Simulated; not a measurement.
Data:

```xyz
12
Lattice="3.0917 0.0000 0.0000 -1.5458 2.6775 0.0000 0.0000 0.0000 15.1700" Properties=species:S:1:pos:R:3 pbc="T T T"
Si     0.0000     0.0000    15.1673
Si     0.0000     0.0000     7.5823
Si     1.5458     0.8925    12.6380
Si     0.0000     1.7850     5.0530
Si     1.5458     0.8925     2.5273
Si     0.0000     1.7850    10.1123
C      0.0000     0.0000    13.2657
C      0.0000     0.0000     5.6807
C      1.5458     0.8925    10.7418
C      0.0000     1.7850     3.1569
C      1.5458     0.8925     0.6313
C      0.0000     1.7850     8.2162
```

No spin polarisation.

Computed with PBE/PAW, spin-orbit coupling left out. Γ-centred 10×10×2 mesh, Fermi–Dirac width 0.05 eV.

Predict the band gap, valence-band top at Γ and width of the top valence band.

The band gap comes out as 2.03 eV and the valence-band top at Γ (three highest levels, from the VBM) is 0.00, 0.00, -0.04 eV. The width of the top valence band is 2.24 eV.

Relaxations keep the symmetry of their start, so a distortion to a lower symmetry or another phase is not found.
